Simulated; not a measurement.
Consider AlP in the zinc blende structure (space group F-43m, No. 216; a = 5.507 Å). Axes: x, y, z lie along the cube axes.

(Cell as relaxed with PBE.)

Levels (PAW, earlier PAW set): PBE (420 eV, no spin-orbit coupling); PBEsol (420 eV, no spin-orbit coupling).

Each level relaxes its own structure.

```tsv
base	PBE	PBEsol
volume per atom	20.88 Å³	20.46 Å³
lattice parameter a	5.507 Å	5.470 Å
band gap	1.63 eV	1.45 eV
```

It is then changed as follows: tensor shear ε_yz = +3.54 % (engineering shear γ = 0.0708), atoms relaxed at fixed cell.

```tsv
quantity	PBE	PBEsol
energy relative to the base (free energy F)	+20 meV/atom	+19 meV/atom
band gap	1.09 eV	0.90 eV
smallest direct gap	2.55 eV	2.58 eV
```

PBE's energy relative to the base lies 0.7 meV/atom above PBEsol's; PBE's band gap lies 0.19 eV above PBEsol's; PBE's smallest direct gap lies 0.03 eV below PBEsol's. Neither level is exact; PBEsol is the comparison here, not a measurement.

The cells carry an imposed strain or load. Gaps are read on the SCF mesh and a high-symmetry path. Whether these cells are dynamically stable was not tested.
